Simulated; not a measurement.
KBr, response to strain

Start from KBr in the rock salt structure (space group Fm-3m, No. 225; a = 6.549 Å).

Strains are applied to the cell and any free atomic positions relax.

The values are results of PBEsol (plane waves to 420 eV, PAW, no SOC), not measurements.

```tsv
case	band gap	electron mass	width of the top valence band
base	4.34 eV	0.37 mₑ (at Γ)	0.57 eV
isotropic strain −3.00 %	4.58 eV	0.35 mₑ (at Γ)	0.68 eV
isotropic strain −2.50 %	?	0.35 mₑ (at Γ)	0.66 eV
isotropic strain −2.00 %	4.50 eV	0.35 mₑ (at Γ)	0.65 eV
isotropic strain −1.50 %	4.46 eV	0.36 mₑ (at Γ)	?
isotropic strain −0.50 %	?	0.37 mₑ (at Γ)	0.59 eV
isotropic strain +1.00 %	4.27 eV	0.37 mₑ (at Γ)	0.54 eV
isotropic strain +1.50 %	4.23 eV	0.38 mₑ (at Γ)	0.53 eV
isotropic strain +2.50 %	4.16 eV	0.38 mₑ (at Γ)	0.50 eV
isotropic strain +3.00 %	4.13 eV	0.39 mₑ (at Γ)	0.48 eV
```

### Question
Some entries are withheld; estimate them.

### Answer

- isotropic strain −2.50 %, band gap: 4.54 eV
- isotropic strain −1.50 %, width of the top valence band: 0.63 eV
- isotropic strain −0.50 %, band gap: 4.38 eV

Effective masses come from finite differences of ±0.01 Å⁻¹. Whether these cells are dynamically stable was not tested.

The program is a code for electronic structure.
